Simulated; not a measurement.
Consider this model of amorphous In24O37Ca.

```
CELL_PARAMETERS angstrom
      9.73548     0.12674     0.08800
      0.12674     9.55496     0.08695
      0.08800     0.08695     9.45659
ATOMIC_POSITIONS crystal
  In 0.50492 0.56628 0.51981
  In 0.62903 0.07424 0.35415
  In 0.36810 0.50070 0.96493
  In 0.70231 0.50648 0.82111
  In 0.79367 0.83091 0.91584
  In 0.34260 0.27927 0.32262
  In 0.20988 0.46481 0.66303
  In 0.70055 0.81695 0.59762
  In 0.89654 0.13149 0.02432
  In 0.54526 0.72607 0.16884
  In 0.97505 0.21139 0.33111
  In 0.20416 0.22399 0.94074
  In 0.87059 0.55166 0.43887
  In 0.21325 0.60194 0.27737
  In 0.47337 0.18867 0.69544
  In 0.39436 0.80950 0.73865
  In 0.80510 0.13947 0.70719
  In 0.66909 0.40677 0.17132
  In 0.20039 0.86941 0.04674
  In 0.12211 0.10543 0.62376
  In 0.31788 0.94166 0.39787
  In 0.92105 0.83347 0.24004
  In 0.98275 0.48291 0.02697
  In 0.04809 0.75816 0.70230
  O  0.00033 0.60039 0.21828
  O  0.70995 0.57566 0.59915
  O  0.43639 0.13540 0.46884
  O  0.20128 0.90254 0.59389
  O  0.15948 0.44982 0.89182
  O  0.58833 0.56257 0.31373
  O  0.25928 0.25465 0.68417
  O  0.47497 0.79059 0.52356
  O  0.88203 0.89577 0.71245
  O  0.67333 0.03525 0.56671
  O  0.03833 0.26589 0.11455
  O  0.83507 0.06143 0.25394
  O  0.41674 0.28638 0.91633
  O  0.84743 0.76997 0.43429
  O  0.42111 0.00974 0.80995
  O  0.72965 0.05800 0.91435
  O  0.57720 0.54247 0.01139
  O  0.89289 0.62501 0.86705
  O  0.98337 0.90943 0.03888
  O  0.17651 0.14178 0.38580
  O  0.80191 0.36339 0.99064
  O  0.74050 0.78632 0.12412
  O  0.94589 0.21101 0.55373
  O  0.31499 0.47773 0.44888
  O  0.65268 0.30916 0.70947
  O  0.39448 0.56588 0.72653
  O  0.27537 0.06307 0.07693
  O  0.16615 0.82362 0.28467
  O  0.34291 0.69366 0.09707
  O  0.05269 0.58244 0.56765
  O  0.49380 0.93205 0.24903
  O  0.27660 0.41950 0.16705
  O  0.02488 0.14456 0.83205
  O  0.20540 0.76206 0.85149
  O  0.82582 0.37674 0.32726
  O  0.54789 0.23475 0.21584
  O  0.61571 0.75960 0.80255
  Ca 0.50407 0.08541 0.02262
```

Methods: PBE, scalar-relativistic without spin-orbit coupling; r2SCAN, scalar-relativistic without spin-orbit coupling; HSE06, scalar-relativistic without spin-orbit coupling. Neutral PBE cell, which sets geometry, pressure and energy: sampling: a 2×2×2 Γ-centred mesh; Fermi-Dirac width 0.02 eV; no spin polarisation. Exact exchange is cut at the faces of this 9 Å cell, which leaves hybrid gaps a finite-size error.

A CHGNet melt-quench gave the starting glass, which DFT then relaxed. O atoms were pushed apart under 1.9 Å during the dynamics, to hinder bonds among them. The hot cell started wider than the set density and was brought back towards it in steps. It is the lowest in DFT energy of 2 quenches. It is a model cell: composition and starting density were chosen by hand, and all elements were melted together. No dispersion term was used. Its density started from a set value of 6.40 and ended at 6.40 g/cm³. The simulated quench (nominally 330 K/ps over its main leg) is rapid and tends to freeze in more defects than a deposited or slowly cooled glass has. Values belong to this one cell and scatter from quench to quench. The volume was held where the preparation left it and the shape relaxed.

Q: Give the pressure, the energy against reference phases and the spacing of the highest filled and lowest empty levels.

A: 
```json
{
 "Pressure on a 2×2×2 Γ-centred mesh": "0.59 GPa",
 "Largest force and stress component on that mesh (the relaxation ran on the zone centre alone)": "0.07 eV/Å and 0.7 GPa",
 "Energy relative to bixbyite In2O3 + rock-salt CaO (lowest mix at this level among the phases computed, not always the ambient ones)": "0.158 eV/atom",
 "Level gap on a 2×2×2 Γ-centred mesh (PBE)": "0.31 eV",
 "Level gap at the zone centre (PBE)": "0.32 eV",
 "Level gap at the zone centre (r2SCAN)": "0.71 eV",
 "Level gap at the zone centre (HSE06)": "1.65 eV",
 "Distance between the nearest levels spread over more than a fifth of the atoms or a third of the atoms of their main element (six at least) (PBE, zone centre)": "0.67 eV"
}
```

Q: At PBE and the zone centre, how localised are the states just below and above the Fermi level (participation number: the atoms over which a state spreads)?

A: The highest filled state is spread over 4.7 atoms' worth, largest on O39, with weights by element (charge in smoothed Voronoi cells) O 0.95, In 0.04, Ca 0.01. The lowest empty state is spread over 58.4 atoms' worth, largest on O39, with weights by element (charge in smoothed Voronoi cells) O 0.57, In 0.42, Ca 0.01.

At PBE the levels at the filled edge of the gap are localised (band-tail or defect states), and the nearest spread-out levels lie 0.7 eV apart at the zone centre. These spacings are well above the smearing width of 0.02 eV, but they are values of this one small cell.

Bonds are counted up to In-In 3.12 Å, In-O 2.76 Å, In-Ca 3.50 Å, O-O 1.58 Å, O-Ca 2.90 Å, Ca-Ca 3.87 Å. Two cations that share two anions don't count as bonded, nor two that share one unless they lie closer than In-In 3.04 Å, In-Ca 3.40 Å, Ca-Ca 3.77 Å.
